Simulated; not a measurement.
The parent structure is KCl in the rock salt structure (space group Fm-3m, No. 225; a = 6.3812 Å). Axes: x, y, z lie along the cube axes.

All numbers come from an electronic-structure code, PBE, PAW, cutoff 420 eV, no SOC.

Base values:

```
Quantity                        Result
-----------------------------  -------
Shortest interatomic distance  3.191 Å
```

One thing is altered: a free-standing slab of 7 layers (14 atoms, 2 a layer) is cut normal to the z axis, with 15 Å of vacuum and the in-plane cell held at bulk.

**Question.** Predict the new gap character and shortest interatomic distance.

**Answer.** The gap character amounts to direct at Γ; the shortest interatomic distance decreases by 0.039 Å (3.191 Å → 3.152 Å).

No phonon test of stability was made. k-point labels follow each cell's own Brillouin zone.
